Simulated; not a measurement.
```
Ti12AsN12Si15
1.0
    8.64867    -0.00082    -0.05370
   -0.00093     8.64413    -0.28625
   -1.93716    -0.23854    31.95432
Si N Ti As
60 48 48 4
Direct
  0.79613   0.55919   0.05491
  0.40999   0.74996   0.06024
  0.58632   0.12854   0.07082
  0.18638   0.35875   0.05361
  0.95946   0.94723   0.06485
  0.60411   0.69247   0.01088
  0.12768   0.77476   0.03370
  0.37650   0.18643   0.02350
  0.01770   0.52640   0.01111
  0.71945   0.95636   0.02376
  0.90674   0.26502   0.14513
  0.51241   0.46124   0.14486
  0.70430   0.85385   0.15152
  0.29189   0.06379   0.14658
  0.10761   0.65808   0.14540
  0.70401   0.36133   0.10011
  0.30073   0.55197   0.10135
  0.48800   0.94123   0.11153
  0.09065   0.16400   0.09927
  0.88530   0.74830   0.10715
  0.82852   0.57077   0.23348
  0.42322   0.77305   0.23265
  0.62606   0.17424   0.23174
  0.22761   0.37309   0.23174
  0.02507   0.97178   0.23266
  0.61440   0.66011   0.19212
  0.21140   0.86571   0.18929
  0.41596   0.26812   0.18795
  0.01782   0.46710   0.18925
  0.81801   0.06970   0.18927
  0.94923   0.28436   0.31756
  0.54337   0.48449   0.31819
  0.74678   0.88844   0.31851
  0.34852   0.08659   0.31821
  0.14810   0.68513   0.31852
  0.73622   0.37835   0.27583
  0.33409   0.57905   0.27514
  0.53688   0.97985   0.27491
  0.13896   0.17816   0.27467
  0.93619   0.77995   0.27609
  0.86586   0.58588   0.40032
  0.47070   0.80135   0.40380
  0.67113   0.20499   0.40599
  0.26891   0.39268   0.40648
  0.06700   0.00343   0.40345
  0.65632   0.69125   0.35991
  0.25718   0.89368   0.36087
  0.45730   0.29058   0.36232
  0.06481   0.48726   0.36063
  0.85671   0.09671   0.36138
  0.97151   0.30165   0.49461
  0.61939   0.57514   0.49413
  0.72066   0.81712   0.47218
  0.39132   0.14154   0.49581
  0.17339   0.71683   0.47936
  0.77674   0.41537   0.44963
  0.38845   0.60420   0.44697
  0.56497   0.02061   0.44919
  0.16971   0.20263   0.45068
  0.95776   0.80490   0.44034
  0.20706   0.54131   0.65532
  0.70686   0.54225   0.65368
  0.45743   0.79290   0.65452
  0.95621   0.79194   0.65465
  0.20756   0.04153   0.65431
  0.70872   0.04274   0.65433
  0.45800   0.29238   0.65359
  0.95698   0.29233   0.65345
  0.44171   0.53530   0.58991
  0.93814   0.53531   0.58956
  0.69086   0.78541   0.58857
  0.18428   0.77507   0.59204
  0.44975   0.03803   0.59230
  0.94158   0.03080   0.58810
  0.69093   0.28118   0.58757
  0.19187   0.27629   0.58995
  0.24000   0.56154   0.78704
  0.73972   0.56179   0.78652
  0.49013   0.81202   0.78657
  0.98978   0.81170   0.78646
  0.23971   0.06219   0.78650
  0.74015   0.06186   0.78618
  0.48977   0.31249   0.78666
  0.98986   0.31155   0.78645
  0.47394   0.55208   0.72141
  0.97346   0.55202   0.72143
  0.72395   0.80241   0.72169
  0.22312   0.80177   0.72170
  0.47394   0.05234   0.72137
  0.97412   0.05224   0.72161
  0.72375   0.30216   0.72125
  0.22401   0.30234   0.72154
  0.27253   0.58147   0.91995
  0.77234   0.58102   0.91952
  0.52374   0.83349   0.91767
  0.02137   0.83172   0.91934
  0.27191   0.08477   0.91788
  0.77790   0.07712   0.91737
  0.51673   0.33875   0.91738
  0.02226   0.32647   0.91919
  0.50661   0.57278   0.85413
  0.00620   0.57085   0.85434
  0.75755   0.82148   0.85365
  0.25568   0.82137   0.85351
  0.50643   0.07191   0.85310
  0.00660   0.07153   0.85328
  0.75548   0.32102   0.85385
  0.25665   0.32243   0.85365
  0.45720   0.54031   0.65548
  0.95757   0.53570   0.65519
  0.70333   0.78642   0.65586
  0.21212   0.79083   0.65587
  0.45371   0.04599   0.65570
  0.96173   0.04809   0.65591
  0.70741   0.29943   0.65478
  0.20861   0.29316   0.65492
  0.19525   0.53958   0.59131
  0.68773   0.53602   0.58818
  0.44755   0.78594   0.59031
  0.93850   0.78075   0.59339
  0.18317   0.03232   0.59014
  0.69673   0.03330   0.59295
  0.44574   0.27476   0.58905
  0.94098   0.28131   0.58813
  0.48958   0.56304   0.78695
  0.99035   0.56084   0.78746
  0.74141   0.81201   0.78744
  0.23875   0.81217   0.78749
  0.49005   0.06191   0.78691
  0.99035   0.06283   0.78718
  0.74030   0.31171   0.78750
  0.23953   0.31199   0.78733
  0.22292   0.55167   0.72121
  0.72404   0.55255   0.72047
  0.47621   0.80366   0.72104
  0.97067   0.80253   0.72057
  0.22261   0.05162   0.72114
  0.72568   0.05184   0.72049
  0.47505   0.30156   0.72073
  0.97229   0.30112   0.72049
  0.52765   0.59045   0.91955
  0.01632   0.57252   0.91995
  0.77776   0.83410   0.91573
  0.26706   0.82973   0.91727
  0.52047   0.07284   0.91672
  0.02207   0.08353   0.91449
  0.76812   0.32713   0.91666
  0.27580   0.33196   0.91546
  0.25570   0.57497   0.85322
  0.75624   0.56943   0.85277
  0.50326   0.81831   0.85218
  0.00889   0.81279   0.85256
  0.26070   0.06841   0.85201
  0.75110   0.07277   0.85202
  0.50733   0.32679   0.85281
  0.00413   0.32811   0.85247
  0.30706   0.90412   0.52216
  0.17044   0.48413   0.51233
  0.30591   0.92382   0.99917
  0.63276   0.19285   0.98945
```

The first 60 atoms are the substrate (Si), the rest the film (TiN-rs).

Computed with PBE (plane waves to 420 eV, PAW). No spin–orbit coupling; the runs are not spin-polarised; PBE gaps are too small against experiment. Its k-point mesh 3×3×1, Fermi–Dirac width 0.05 eV.

### Question
Describe the bonding at the interfaces and give the barriers.

### Answer
A periodic stack without vacuum, rock-salt TiN (0 0 1) on silicon (0 0 1), 2 As added to 5 surface sites at each interface (film strained to the substrate, started from cuts of the bulks and a machine-learned relaxation; slabs Si60 and N48Ti48As4, which can lie off the formulas): substrate slab Si60, film N48Ti48As4, surface cells [[-3, -1], [-1, -2]] and [[0, -2], [4, 2]], film strained by +1.8 and +1.8 %, outermost planes Si/Si and NTi/NTi as cut, which need not be the usual terminations and can put a slab off its formula.
```
Property                                                                                   Result
--------------------------------------------------------------------------------  ---------------
interface area                                                                            74.8 Å²
period                                                                                    31.92 Å
heights between the nearest atoms of the two slabs at the two interfaces          0.53 and 0.37 Å
As–Si contacts across the interfaces within 1.22 times the sum of covalent radii  10, mean 2.45 Å
Si–Ti contacts across the interfaces within 1.22 times the sum of covalent radii   5, mean 3.05 Å
hole barrier (PBE, at the middle of a substrate layer that carries a field)               0.13 eV
electron barrier (PBE, at the middle of a substrate layer that carries a field)           0.48 eV
slope of the mean potential energy in the substrate                                +2.5 MV/cm × e
```
